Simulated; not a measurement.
What uniaxial stress, 5 GPa compression along x does to InSb

Base system: InSb in the zinc blende structure (space group F-43m, No. 216; a = 6.556 Å). Axes: x, y, z lie along the cube axes.

Perturbation: uniaxial stress, 5 GPa compression along x; all other stress components relax to zero.

Level of theory: r2SCAN (plane waves to 500 eV, PAW, no spin-orbit coupling). Γ-centred 12×12×12 mesh, Fermi–Dirac width 0.05 eV.

The volume per atom decreases by 8.436 Å³ to 26.79 Å³ and the space group goes from F-43m (No. 216) to I-4m2 (No. 119). The energy rises by 0.224 eV/atom and the band gap stays zero. The strain response (xx, yy, zz) is (−53.11, +27.36, +27.36) % (rough).

Cost of the whole job for the changed cell (relaxation, final SCF and bands): roughly 10 core-minutes.

Without a gap, meshes like the base's 12×12×12 leave anisotropic stresses uncertain by several tenths of a GPa, and small strain energies with them. Spin-orbit coupling, missing from the scalar runs, can matter with Sb. Stability under load was not tested beyond the relaxation. All final runs are without spin polarisation. Under uniaxial stress, 5 GPa compression along x the cell changed shape so far that it is another structure. Gaps under 0.05 eV, about the width of the smearing, are given as zero. The zero or small gap of InSb can change with the level of theory.

The program is a first-principles code.
